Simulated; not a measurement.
Carrier properties of zincblende AlN (metastable; the stable phase is wurtzite) under load (space group I-4m2 once strained)

Input:

```
CELL_PARAMETERS angstrom
      0.00000     2.22857     2.14293
      2.22857     0.00000     2.14293
      2.22857     2.22857     0.00000
ATOMIC_POSITIONS crystal
  Al 0.00000 0.00000 0.00000
  N  0.25000 0.25000 0.25000
```

These are r2SCAN with spin-orbit coupling, rigid bands (plane waves, PAW) values and carry that method's errors. Condition of this run: biaxial stress in (001) of -4.5 GPa (compression positive) (the target of the relaxation). Geometry: cell and atoms relaxed with PBEsol, then loaded as said.

| Quantity | Result |
|---|---|
| band gap | 3.72 eV |
| electron conductivity mass (300 K, dilute) | 0.35 (x), 0.35 (y), 0.48 (z) mₑ |
| hole conductivity mass (300 K, dilute) | 1.52 (x), 1.52 (y), 1.07 (z) mₑ |
| effective density of states N_c (300 K) | 6.4e18 cm⁻³ |
| effective density of states N_v (300 K) | 6.4e19 cm⁻³ |
| density-of-states mass, electrons | 0.40 mₑ |
| density-of-states mass, holes | 1.87 mₑ |
| Seebeck coefficient, n-type 1e19 cm⁻³, 300 K | -187 μV/K |
| best n-type power factor at 300 K for τ = 10 fs (best axis; densities from 1e16 to 1e21 cm⁻³ tried, whether or not they can be reached) | 6.2 μW/(cm·K²) at 3e20 cm⁻³ |
| Seebeck coefficient, p-type 1e19 cm⁻³, 300 K | 463 μV/K |

Rigid bands; masses and Seebeck coefficients take one relaxation time τ for all states and one kind of carrier; polarons and phonon drag are left out. Geometry: cell and atoms relaxed with PBEsol.
